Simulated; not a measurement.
This concerns the formation energy of the neutral Si_Al + V_Al in AlN (wurtzite, P6₃mc). Reaction: Si (diamond) + 96 AlN (wurtzite) → cell A + 2 Al (fcc).

Cell A: a supercell of 192 sites of AlN (wurtzite, P6₃mc) with one empty Al site amid 4 N; Si on an Al site (4 N at 1.70–1.82 Å); the closest two of these centres are 3.1 Å apart; spin state with PBE: parallel moments, net moment 2.0 μB a cell, k-point mesh 2×2×1.
```yaml
crystal:
  lattice:
    - [12.52085, 0.00000, 0.00000]
    - [-6.26042, 10.84337, 0.00000]
    - [0.00000, 0.00000, 15.05411]
  atoms:
    - { symbol: Al, position: [0.16760, 0.08373, 0.16459] }
    - { symbol: Al, position: [0.08416, 0.16765, 0.33339] }
    - { symbol: N, position: [0.17493, 0.08753, 0.29334] }
    - { symbol: N, position: [0.08312, 0.16610, 0.12704] }
    - { symbol: Al, position: [0.16858, 0.08395, 0.49797] }
    - { symbol: Al, position: [0.08371, 0.16659, 0.66629] }
    - { symbol: N, position: [0.16727, 0.08377, 0.62555] }
    - { symbol: N, position: [0.08276, 0.16582, 0.45993] }
    - { symbol: Al, position: [0.16614, 0.08309, 0.83292] }
    - { symbol: Al, position: [0.08291, 0.16645, 0.99955] }
    - { symbol: N, position: [0.16597, 0.08298, 0.96019] }
    - { symbol: N, position: [0.08314, 0.16658, 0.79368] }
    - { symbol: Al, position: [0.16632, 0.33306, 0.16602] }
    - { symbol: Al, position: [0.08326, 0.41617, 0.33338] }
    - { symbol: N, position: [0.16623, 0.33258, 0.29279] }
    - { symbol: N, position: [0.08306, 0.41648, 0.12705] }
    - { symbol: Al, position: [0.16528, 0.33130, 0.50129] }
    - { symbol: Al, position: [0.08287, 0.41672, 0.66677] }
    - { symbol: N, position: [0.16566, 0.33312, 0.62777] }
    - { symbol: N, position: [0.08212, 0.41596, 0.46051] }
    - { symbol: Al, position: [0.16610, 0.33334, 0.83326] }
    - { symbol: Al, position: [0.08303, 0.41664, 0.99982] }
    - { symbol: N, position: [0.16621, 0.33310, 0.96072] }
    - { symbol: N, position: [0.08287, 0.41678, 0.79405] }
    - { symbol: Al, position: [0.16640, 0.58307, 0.16670] }
    - { symbol: Al, position: [0.08280, 0.66602, 0.33356] }
    - { symbol: N, position: [0.16655, 0.58296, 0.29391] }
    - { symbol: N, position: [0.08305, 0.66654, 0.12727] }
    - { symbol: Al, position: [0.16678, 0.58301, 0.49980] }
    - { symbol: Al, position: [0.08317, 0.66677, 0.66629] }
    - { symbol: N, position: [0.16655, 0.58334, 0.62720] }
    - { symbol: N, position: [0.08279, 0.66603, 0.46054] }
    - { symbol: Al, position: [0.16639, 0.58347, 0.83325] }
    - { symbol: Al, position: [0.08308, 0.66660, 0.99987] }
    - { symbol: N, position: [0.16637, 0.58330, 0.96058] }
    - { symbol: N, position: [0.08319, 0.66681, 0.79372] }
    - { symbol: Al, position: [0.16629, 0.83300, 0.16664] }
    - { symbol: Al, position: [0.08396, 0.91633, 0.33428] }
    - { symbol: N, position: [0.16637, 0.83317, 0.29381] }
    - { symbol: N, position: [0.08324, 0.91673, 0.12730] }
    - { symbol: Al, position: [0.16641, 0.83327, 0.49953] }
    - { symbol: Al, position: [0.08362, 0.91724, 0.66574] }
    - { symbol: N, position: [0.16644, 0.83333, 0.62685] }
    - { symbol: N, position: [0.08082, 0.91471, 0.46054] }
    - { symbol: Al, position: [0.16656, 0.83355, 0.83275] }
    - { symbol: Al, position: [0.08307, 0.91650, 0.99969] }
    - { symbol: N, position: [0.16643, 0.83330, 0.96035] }
    - { symbol: N, position: [0.08320, 0.91683, 0.79330] }
    - { symbol: Al, position: [0.41570, 0.08373, 0.16460] }
    - { symbol: Si, position: [0.33147, 0.16333, 0.33605] }
    - { symbol: N, position: [0.41218, 0.08753, 0.29336] }
    - { symbol: N, position: [0.33289, 0.16619, 0.12472] }
    - { symbol: Al, position: [0.41492, 0.08394, 0.49794] }
    - { symbol: Al, position: [0.33299, 0.16642, 0.66568] }
    - { symbol: N, position: [0.41606, 0.08377, 0.62555] }
    - { symbol: N, position: [0.32370, 0.14784, 0.44825] }
    - { symbol: Al, position: [0.41651, 0.08308, 0.83292] }
    - { symbol: Al, position: [0.33327, 0.16697, 0.99767] }
    - { symbol: N, position: [0.41658, 0.08298, 0.96019] }
    - { symbol: N, position: [0.33256, 0.16557, 0.79424] }
    - { symbol: Al, position: [0.41518, 0.33080, 0.16549] }
    - { symbol: Al, position: [0.33232, 0.41417, 0.33403] }
    - { symbol: N, position: [0.41042, 0.32124, 0.29562] }
    - { symbol: N, position: [0.33334, 0.41565, 0.12721] }
    - { symbol: Al, position: [0.33259, 0.41835, 0.66619] }
    - { symbol: N, position: [0.41739, 0.33523, 0.64283] }
    - { symbol: N, position: [0.32454, 0.42626, 0.45735] }
    - { symbol: Al, position: [0.41679, 0.33403, 0.83042] }
    - { symbol: Al, position: [0.33332, 0.41631, 0.99921] }
    - { symbol: N, position: [0.41653, 0.33350, 0.95897] }
    - { symbol: N, position: [0.33224, 0.41792, 0.79469] }
    - { symbol: Al, position: [0.41651, 0.58277, 0.16610] }
    - { symbol: Al, position: [0.33341, 0.66587, 0.33336] }
    - { symbol: N, position: [0.41661, 0.58140, 0.29300] }
    - { symbol: N, position: [0.33304, 0.66639, 0.12726] }
    - { symbol: Al, position: [0.41829, 0.58529, 0.50130] }
    - { symbol: Al, position: [0.33313, 0.66741, 0.66690] }
    - { symbol: N, position: [0.41713, 0.58510, 0.62796] }
    - { symbol: N, position: [0.33361, 0.66756, 0.46041] }
    - { symbol: Al, position: [0.41643, 0.58397, 0.83355] }
    - { symbol: Al, position: [0.33299, 0.66664, 0.99993] }
    - { symbol: N, position: [0.41639, 0.58342, 0.96089] }
    - { symbol: N, position: [0.33303, 0.66716, 0.79414] }
    - { symbol: Al, position: [0.41640, 0.83314, 0.16651] }
    - { symbol: Al, position: [0.33195, 0.91631, 0.33429] }
    - { symbol: N, position: [0.41626, 0.83403, 0.29362] }
    - { symbol: N, position: [0.33306, 0.91673, 0.12730] }
    - { symbol: Al, position: [0.41692, 0.83340, 0.50020] }
    - { symbol: Al, position: [0.33319, 0.91724, 0.66573] }
    - { symbol: N, position: [0.41677, 0.83383, 0.62741] }
    - { symbol: N, position: [0.33346, 0.91471, 0.46055] }
    - { symbol: Al, position: [0.41640, 0.83365, 0.83309] }
    - { symbol: Al, position: [0.33300, 0.91650, 0.99969] }
    - { symbol: N, position: [0.41636, 0.83333, 0.96052] }
    - { symbol: N, position: [0.33319, 0.91683, 0.79329] }
    - { symbol: Al, position: [0.66613, 0.08290, 0.16633] }
    - { symbol: Al, position: [0.58309, 0.16765, 0.33337] }
    - { symbol: N, position: [0.66511, 0.08301, 0.29361] }
    - { symbol: N, position: [0.58255, 0.16609, 0.12704] }
    - { symbol: Al, position: [0.66602, 0.08290, 0.49985] }
    - { symbol: Al, position: [0.58243, 0.16657, 0.66630] }
    - { symbol: N, position: [0.66634, 0.08349, 0.62712] }
    - { symbol: N, position: [0.58262, 0.16582, 0.45992] }
    - { symbol: Al, position: [0.66646, 0.08341, 0.83312] }
    - { symbol: Al, position: [0.58311, 0.16644, 0.99956] }
    - { symbol: N, position: [0.66649, 0.08328, 0.96048] }
    - { symbol: N, position: [0.58301, 0.16658, 0.79368] }
    - { symbol: Al, position: [0.66633, 0.33304, 0.16598] }
    - { symbol: Al, position: [0.58148, 0.41419, 0.33388] }
    - { symbol: N, position: [0.66596, 0.33257, 0.29275] }
    - { symbol: N, position: [0.58189, 0.41565, 0.12723] }
    - { symbol: Al, position: [0.66563, 0.33125, 0.50132] }
    - { symbol: Al, position: [0.58532, 0.41835, 0.66623] }
    - { symbol: N, position: [0.66701, 0.33313, 0.62777] }
    - { symbol: N, position: [0.60145, 0.42631, 0.45725] }
    - { symbol: Al, position: [0.66680, 0.33333, 0.83327] }
    - { symbol: Al, position: [0.58255, 0.41630, 0.99921] }
    - { symbol: N, position: [0.66647, 0.33311, 0.96073] }
    - { symbol: N, position: [0.58524, 0.41792, 0.79471] }
    - { symbol: Al, position: [0.66584, 0.58280, 0.16606] }
    - { symbol: Al, position: [0.58278, 0.66597, 0.33340] }
    - { symbol: N, position: [0.66440, 0.58143, 0.29297] }
    - { symbol: N, position: [0.58304, 0.66652, 0.12678] }
    - { symbol: Al, position: [0.66654, 0.58532, 0.50132] }
    - { symbol: Al, position: [0.58338, 0.66722, 0.66742] }
    - { symbol: N, position: [0.66751, 0.58508, 0.62795] }
    - { symbol: N, position: [0.58372, 0.66788, 0.46059] }
    - { symbol: Al, position: [0.66711, 0.58398, 0.83356] }
    - { symbol: Al, position: [0.58317, 0.66680, 0.99971] }
    - { symbol: N, position: [0.66660, 0.58342, 0.96090] }
    - { symbol: N, position: [0.58329, 0.66702, 0.79456] }
    - { symbol: Al, position: [0.66628, 0.83298, 0.16643] }
    - { symbol: Al, position: [0.58285, 0.91628, 0.33338] }
    - { symbol: N, position: [0.66630, 0.83301, 0.29367] }
    - { symbol: N, position: [0.58297, 0.91638, 0.12703] }
    - { symbol: Al, position: [0.66675, 0.83393, 0.50019] }
    - { symbol: Al, position: [0.58322, 0.91696, 0.66673] }
    - { symbol: N, position: [0.66670, 0.83383, 0.62750] }
    - { symbol: N, position: [0.58335, 0.91664, 0.46043] }
    - { symbol: Al, position: [0.66662, 0.83368, 0.83336] }
    - { symbol: Al, position: [0.58306, 0.91658, 0.99977] }
    - { symbol: N, position: [0.66653, 0.83348, 0.96054] }
    - { symbol: N, position: [0.58317, 0.91683, 0.79400] }
    - { symbol: Al, position: [0.91636, 0.08291, 0.16634] }
    - { symbol: Al, position: [0.83295, 0.16630, 0.33311] }
    - { symbol: N, position: [0.91748, 0.08301, 0.29361] }
    - { symbol: N, position: [0.83296, 0.16634, 0.12725] }
    - { symbol: Al, position: [0.91646, 0.08292, 0.49985] }
    - { symbol: Al, position: [0.83305, 0.16654, 0.66661] }
    - { symbol: N, position: [0.91671, 0.08348, 0.62712] }
    - { symbol: N, position: [0.83274, 0.16593, 0.46029] }
    - { symbol: Al, position: [0.91653, 0.08341, 0.83312] }
    - { symbol: Al, position: [0.83307, 0.16656, 0.99985] }
    - { symbol: N, position: [0.91637, 0.08328, 0.96048] }
    - { symbol: N, position: [0.83311, 0.16664, 0.79390] }
    - { symbol: Al, position: [0.91637, 0.33314, 0.16658] }
    - { symbol: Al, position: [0.83251, 0.41617, 0.33337] }
    - { symbol: N, position: [0.91626, 0.33293, 0.29369] }
    - { symbol: N, position: [0.83302, 0.41649, 0.12704] }
    - { symbol: Al, position: [0.91596, 0.33233, 0.50020] }
    - { symbol: Al, position: [0.83342, 0.41672, 0.66677] }
    - { symbol: N, position: [0.91633, 0.33311, 0.62736] }
    - { symbol: N, position: [0.83341, 0.41597, 0.46050] }
    - { symbol: Al, position: [0.91645, 0.33332, 0.83329] }
    - { symbol: Al, position: [0.83320, 0.41664, 0.99982] }
    - { symbol: N, position: [0.91638, 0.33318, 0.96059] }
    - { symbol: N, position: [0.83347, 0.41677, 0.79405] }
    - { symbol: Al, position: [0.91625, 0.58307, 0.16670] }
    - { symbol: Al, position: [0.83204, 0.66588, 0.33335] }
    - { symbol: N, position: [0.91598, 0.58296, 0.29391] }
    - { symbol: N, position: [0.83293, 0.66639, 0.12726] }
    - { symbol: Al, position: [0.91579, 0.58301, 0.49980] }
    - { symbol: Al, position: [0.83384, 0.66741, 0.66690] }
    - { symbol: N, position: [0.91635, 0.58334, 0.62720] }
    - { symbol: N, position: [0.83349, 0.66754, 0.46041] }
    - { symbol: Al, position: [0.91664, 0.58348, 0.83324] }
    - { symbol: Al, position: [0.83322, 0.66665, 0.99994] }
    - { symbol: N, position: [0.91649, 0.58331, 0.96058] }
    - { symbol: N, position: [0.83368, 0.66716, 0.79413] }
    - { symbol: Al, position: [0.91631, 0.83314, 0.16650] }
    - { symbol: Al, position: [0.83300, 0.91628, 0.33338] }
    - { symbol: N, position: [0.91736, 0.83403, 0.29362] }
    - { symbol: N, position: [0.83299, 0.91638, 0.12703] }
    - { symbol: Al, position: [0.91605, 0.83341, 0.50020] }
    - { symbol: Al, position: [0.83331, 0.91696, 0.66674] }
    - { symbol: N, position: [0.91663, 0.83383, 0.62741] }
    - { symbol: N, position: [0.83286, 0.91664, 0.46043] }
    - { symbol: Al, position: [0.91681, 0.83365, 0.83310] }
    - { symbol: Al, position: [0.83310, 0.91658, 0.99977] }
    - { symbol: N, position: [0.91655, 0.83333, 0.96052] }
    - { symbol: N, position: [0.83323, 0.91683, 0.79401] }
```

Reference: Al (fcc, Fm-3m), 1 atom in the cell, k-point mesh 26×26×26 on the run's own vectors. Conventional cell: a = b = c = 4.042 Å, α = β = γ = 90.00°.

Reference: Si (diamond, Fd-3m), 2 atoms in the cell, k-point mesh 10×10×10 on the run's own vectors. Conventional cell: a = b = c = 5.470 Å, α = β = γ = 90.00°.

Reference: AlN (wurtzite, P6₃mc), 192 atoms in the cell, the relaxed perfect crystal repeated, atoms not moved again, k-point mesh 2×2×1 on the run's own vectors.

Plane-wave PAW calculations with the program, its default PAW set, cutoff 420 eV, 500 eV for r2SCAN. The structures are at rest with PBE, within the held lattices; other levels are single points on them. HSE06 runs on coarser k-point meshes, mended by the PBE difference between the two meshes. Some cells are metallic or hold partly filled levels, where a hybrid on a coarse mesh is less sure. Neutral cells; Fermi-Dirac smearing of at most 0.10 eV in the solids, energies taken to zero width. The lattices are those relaxed with PBE, so at other levels the solids can be strained, which adds to the spread. Larger cells are relaxed from a start prepared with the learned potential CHGNet, on a coarser mesh till forces fall under 0.03 eV/Å, which some starts already meet. A dispersion term (D3(BJ), or D4 for r2SCAN) was computed beside these levels and is taken off wherever the name lacks it. The PAW files were made for PBE and serve at the other functionals too. Space groups of crystals are read within 0.01 Å. Static lattices, no vibrational contributions. Cells are local rest points, mostly with their start's symmetry. No search over spin orders was made beyond those shown. Values are for these cell sizes. Mesh and cell size may move defect energies by 0.1 eV or more. The value holds for the reservoirs listed; other chemical potentials shift it.

Estimate the value that r2SCAN returns for this input.

8.66 eV, for Si (diamond) + 96 AlN (wurtzite) → cell A + 2 Al (fcc).

How does the value move with the functional?


```tsv
Functional	value (eV)	less r2SCAN
HSE06	8.84	0.18
```

The levels shown span 0.18 eV, from r2SCAN (8.66) to HSE06 (8.84).
